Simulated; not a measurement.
Step 5 of the relaxation of Li interstitial in polar orthorhombic ZrO2, charge 0: positions (Å) and forces (eV/Å). Calculation: PBE, PAW (plane waves to 420 eV). 2×2×2 shifted k-points, spin-polarised from a moment of 1 μB. The relaxation began from the geometry relaxed at the charge before, with small random moves. Other starts of this defect can end lower.

```
97
Lattice="10.6476 0.0000 0.0000 0.0000 10.1959 0.0000 0.0000 0.0000 10.2564" Properties=species:S:1:pos:R:3:forces:R:3 pbc="T T T"
Zr     0.1686     1.3653     1.3414   -0.0518    0.0705   -0.0398
Zr     2.5063     1.3132     3.8925   -0.0041    0.0410    0.0275
Zr     2.8411     3.7226     1.2699   -0.0295    0.0677   -0.0345
Zr     5.1718     3.7612     3.8891    0.0606    0.0074    0.0845
O      0.7105     0.3571     3.1537    0.0488    0.0065    0.0241
O      1.2168     2.7361     0.0590    0.0487   -0.0486    0.0541
O      1.4746     2.7578     2.6362    0.0746   -0.0110   -0.0085
O      1.9355     0.3378     0.5753    0.0322   -0.0482    0.0245
O      3.3931     4.8156     3.1280    0.0035    0.0239   -0.0024
O      3.8850     2.3529     0.0361   -0.0086    0.0211    0.0580
O      4.1119     2.3916     2.6118    0.0080    0.0013    0.0018
O      4.6138     4.7574     0.5760   -0.0215    0.0093    0.0503
Zr     0.1802     1.3825     6.4350   -0.0454    0.0926    0.0362
Zr     2.4904     1.3312     9.0213    0.0186    0.0618   -0.0454
Zr     2.8456     3.7450     6.5303    0.0183   -0.0124    0.0531
Zr     5.1911     3.7459     9.0120   -0.0176    0.0061   -0.0424
O      0.7330     0.3142     8.2601    0.0127    0.0065   -0.0079
O      1.2216     2.7930     5.1668    0.0427   -0.0297   -0.0072
O      1.4624     2.7083     7.7612    0.0020   -0.0303   -0.0391
O      1.9452     0.3410     5.7029    0.0259   -0.0320   -0.0263
O      3.4025     4.7683     8.3072    0.0150   -0.0063    0.0080
O      3.8523     2.3989     5.1792   -0.0353    0.0001   -0.0699
O      4.1346     2.3771     7.7484   -0.0144   -0.0388   -0.0099
O      4.6150     4.7679     5.7310    0.0194   -0.0135   -0.0604
Zr     0.1667     6.4195     1.3658   -0.0315   -0.0325   -0.1060
Zr     2.5234     6.5931     3.8667   -0.0296   -0.0103    0.0085
Zr     2.8330     8.8435     1.2964   -0.0187   -0.0061   -0.1196
Zr     5.1759     8.8546     3.8820    0.0620    0.0100    0.0321
O      0.7458     5.4042     3.1882    0.0794    0.0743    0.0281
O      1.2097     7.8115     0.0485    0.0145    0.0040    0.0557
O      1.4356     7.8626     2.5979    0.0517   -0.0163    0.0404
O      1.9398     5.4300     0.5704    0.0183   -0.0683    0.0695
O      3.3862     9.8567     3.1206    0.0040   -0.0021    0.0153
O      3.8783     7.4650     0.0403    0.0303    0.0162    0.0820
O      4.1116     7.4893     2.5999   -0.0108    0.0009    0.0442
O      4.6049     9.8644     0.5686   -0.0036    0.0341    0.0585
Zr     0.1875     6.4479     6.4287   -0.0254   -0.0619    0.0835
Zr     2.4952     6.4626     9.0236   -0.0302   -0.0292   -0.0351
Zr     2.8384     8.8549     6.4656   -0.0280   -0.0116    0.0823
Zr     5.1814     8.8365     9.0120    0.0079   -0.0221   -0.0370
O      0.7548     5.3967     8.2189   -0.0019    0.0293   -0.0494
O      1.2366     7.8384     5.1692    0.0399   -0.0029   -0.0447
O      1.4658     7.8118     7.7350   -0.0020    0.0468   -0.0380
O      1.9755     5.3966     5.6289    0.0293    0.0176   -0.0708
O      3.3988     9.8628     8.2689   -0.0179   -0.0215   -0.0262
O      3.8923     7.4967     5.1790   -0.0269   -0.0122   -0.0446
O      4.1269     7.4670     7.7419    0.0164    0.0231   -0.0537
O      4.5927     9.8886     5.6872   -0.0195   -0.0645   -0.0414
Zr     5.4811     1.3639     1.3245    0.0348    0.0076   -0.0705
Zr     7.7964     1.3662     3.8897    0.0268    0.0742    0.0466
Zr     8.1244     3.7357     1.2845    0.0621    0.0646    0.0280
Zr    10.2542     3.7285     3.9193   -0.1845   -0.0491    0.0871
O      6.0330     0.3546     3.1442   -0.0211   -0.0156   -0.0051
O      6.5388     2.7267     0.0458   -0.0079   -0.0450    0.0435
O      6.7535     2.7590     2.6093   -0.0384   -0.0074   -0.0028
O      7.2664     0.3411     0.5835   -0.0284   -0.0234    0.0373
O      8.6638     4.8165     3.0664   -0.0718    0.1113   -0.0305
O      9.2040     2.3667     0.0500   -0.0037   -0.0131    0.0208
O      9.3670     2.3320     2.6067    0.0070   -0.0381   -0.0539
O      9.9265     4.7631     0.5670   -0.0376    0.0131    0.0536
Zr     5.4905     1.3562     6.4502    0.0456    0.0789    0.0761
Zr     7.8362     1.3419     9.0191    0.0270    0.0480   -0.0897
Zr     8.1347     3.7551     6.4717    0.0275   -0.0282    0.0449
Zr    10.4834     3.7409     9.0161   -0.0209    0.0338   -0.0362
O      6.0537     0.3272     8.2662   -0.0091   -0.0315    0.0197
O      6.5224     2.7224     5.1777   -0.0414    0.0164   -0.0372
O      6.7863     2.7127     7.7488   -0.0139   -0.0034    0.0173
O      7.2533     0.3213     5.7145    0.0221   -0.0220   -0.0319
O      8.7114     4.7586     8.2889   -0.0222    0.0456    0.0221
O      9.1891     2.3128     5.2343    0.0237   -0.1197    0.0366
O      9.4571     2.3671     7.7598   -0.0288   -0.0354   -0.0184
O      9.8839     4.7707     5.7127    0.0079    0.0263   -0.0035
Zr     5.4944     6.4539     1.3168    0.0188   -0.0310   -0.0777
Zr     7.8091     6.4971     3.8823    0.0705   -0.1043    0.0081
Zr     8.1642     8.8514     1.3219    0.0355    0.0089   -0.0418
Zr    10.4588     8.8600     3.8985   -0.0404   -0.0109   -0.0009
O      6.0269     5.4644     3.1430   -0.0268   -0.0043   -0.0127
O      6.5416     7.8319     0.0461   -0.0158   -0.0209    0.0248
O      6.7687     7.8521     2.6023   -0.0352    0.0071    0.0176
O      7.2489     5.4313     0.5536   -0.0389    0.0113    0.0238
O      8.6991     9.8611     3.1556   -0.0066   -0.0191   -0.0063
O      9.1997     7.4705     0.0609   -0.0085    0.0153    0.0092
O      9.4367     7.4730     2.6223    0.0091    0.0510   -0.0027
O      9.9381     9.8776     0.5822   -0.0246   -0.0060    0.0310
Zr     5.5055     6.4533     6.4466    0.0293   -0.0333    0.0557
Zr     7.8416     6.4656     9.0161    0.0027   -0.0505   -0.0367
Zr     8.1690     8.8487     6.4536   -0.0142   -0.0073    0.0634
Zr    10.4933     8.8330     9.0193   -0.0114   -0.0503   -0.0186
O      6.0668     5.4204     8.2490    0.0018    0.0456   -0.0121
O      6.5452     7.8405     5.1721   -0.0461    0.0104   -0.0289
O      6.7927     7.8235     7.7396    0.0081    0.0014   -0.0251
O      7.2577     5.4273     5.6785   -0.0402    0.0654   -0.0377
O      8.7150     9.8473     8.2861   -0.0229   -0.0055   -0.0111
O      9.2106     7.4616     5.1861    0.0039    0.0037   -0.0124
O      9.4626     7.4486     7.7458    0.0178    0.0220   -0.0087
O      9.9401     9.8557     5.7206    0.0064   -0.0113   -0.0149
Li     1.9998     4.0733     3.9667    0.0623   -0.0152   -0.0014
```

The cell's energy here lies 0.037 eV above the relaxed end, reached after 12 steps.
